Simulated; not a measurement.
O2 on the 1x1 (10-10) surface of wurtzite GaN (cut with top plane Ga + N), one in a 2x1 cell, energies for each (33.7 Å²). Energies are against O2(g), without zero-point or thermal terms; each row is named by its start (#2, #3: further inequivalent places of a kind).

Host crystal: wurtzite GaN, with a band gap (PBE, scalar-relativistic without spin-orbit coupling).

Computed with PBE with D3(BJ) dispersion (plane waves to 420 eV, PAW).

Set-up: 34 atoms, 9.3 Å thick at the start under the adsorbate (thin: gaps and levels are the slab's own); mesh 3x4x1; 0.01 eV smearing; dipole correction on; 16 atoms held, the rest relaxed; each run with such symmetry as its start has; spin-polarised from one start with parallel moments (other orders not tried), no spin-orbit, no U.

A negative adsorption energy means that the adsorbate is more stable on the surface than in its reference. Starts that drift may end in the same place. Heights count from the host atoms within 0.3 Å of the top one. Moments of ungapped slabs depend on the mesh.

```csv
starting site,E_ads (eV),height (Å),nearest host atom (Å),bonded to,change of the vacuum step (eV),lateral drift (Å),moment (μB)
top N,-0.40,1.87,Ga 2.09,2 Ga,0.86,2.6,2.0
top Ga,-0.40,1.87,Ga 2.09,2 Ga,0.86,1.1,2.0
top Ga #2,-0.35,1.97,Ga 2.08,Ga,0.45,2.6,2.0
hollow Ga-Ga-N-N,-0.40,1.87,Ga 2.09,2 Ga,0.87,2.7,2.0
hollow beside Ga,-0.40,1.87,Ga 2.09,2 Ga,0.86,2.3,2.0
```
